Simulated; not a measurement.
**CaC6 (space group R-3m, No. 166; calcium-intercalated graphite, a known superconductor)**

CaC6 is taken in the trigonal space group R-3m, hexagonal axes (No. 166), Pearson symbol hR7. Conventional cell: a = b = 4.326 Å, c = 13.294 Å, α = β = 90.00°, γ = 120.00°. Ca on 3a has 12 C at 2.644 Å. C on 18g is surrounded by 3 C at 1.442 Å and 2 Ca at 2.644 Å. (Neighbours: up to the widest gap in distance over summed covalent radii, below 1.35, at either atom; cation-cation and far metal-metal contacts left out.)
(The calculation used a cell of 7 atoms; values per cell refer to that cell.)

Method: PBEsol/PAW, spin-orbit coupling left out. Γ-centred 13×13×13 mesh, Fermi–Dirac width 0.05 eV.

| Item | Value |
|---|---|
| Volume per atom | 10.26 Å³ |
| Density | 2.59 g/cm³ |
| Band gap | zero |
| Total energy | -467.786 eV/atom (σ→0; compares only within this code and set-up) |

Stability against distortions was not tested. All final runs are without spin polarisation.
